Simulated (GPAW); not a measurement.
Band structure of Lu (P-1, 2 atoms in the cell).

```
Lu
1.0
    3.51805     0.00000     0.00000
   -1.75903     3.04672     0.00000
    0.00000     0.00000     5.44608
Lu
2
Direct
  0.33342   0.66561   0.25156
  0.66658   0.33439   0.74844
```

Level of theory: PBE, GPAW PAW datasets PBE (gpaw-data 1.0.1) (plane waves; GPAW 25.7.0).

Settings: mode = pw; ecut = 850 eV; xc = PBE; kpts = 7 7 4; mesh shift (steps) = 0 0 0; occupations.name = fermi-dirac; occupations.width = 0.1 eV; nbands = -8; convergence.density = 1e-05 e/electron; convergence.energy = 1e-05 eV/electron; symmetry.symmorphic = false; symmetry.tolerance = 0.0005; maxiter = 150; bandpath_npoints = 40.

The starting cell comes from a database of computed structures (which also holds hypothetical and non-ambient phases and stackings), without a prior relaxation at this level. Its atoms were displaced at random from the sites of space group no. 194. Spin-orbit coupling is off.

Levels in eV from the Fermi level, bands 21 to 28:
```
point     21     22     23     24     25     26    27    28
-----  -----  -----  -----  -----  -----  -----  ----  ----
Γ      -4.80  -4.79  -4.78  -2.35   0.71   2.20  2.21  2.73
M      -4.80  -4.79  -2.36  -1.37  -0.79  -0.38  1.66  1.84
K      -4.80  -4.80  -1.02  -1.02  -0.65  -0.62  1.33  1.34
A      -4.78  -4.78  -4.36  -4.33   1.23   1.34  2.09  2.09
L      -4.81  -4.81  -2.08  -2.08   0.12   0.13  1.36  1.41
H      -4.80  -4.80  -0.58  -0.58  -0.47  -0.44  0.36  0.36
```

Bands cross the Fermi level along this path, so the cell is metallic at this level.
